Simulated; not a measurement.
Start from Mg3Sb2 (space group P-3m1, No. 164; a = 4.5506 Å, c = 7.1804 Å).

Now apply this change: every Sb is replaced by Te; the structure is relaxed again.

Levels (PAW, earlier PAW set): PBEsol (420 eV, no SOC); r2SCAN (500 eV, scalar-relativistic without spin-orbit coupling).

The geometry is relaxed with PBEsol.

```
Property           Value
---------------  -------
PBEsol pressure  0.0 GPa
```

Question: Predict the pressure from r2SCAN.

Answer: The pressure goes from zero to 0.6 GPa.

Single points use the geometry relaxed with PBEsol. Their cutoffs differ, which shifts pressures a little. Stability against distortions was not tested. As relaxed here, Mg3Te2 is a hypothetical phase, not in the database extracts checked. All final runs are without spin polarisation. Mg3Te2 changed shape or symmetry markedly on relaxing and may have left the parent's structure type.
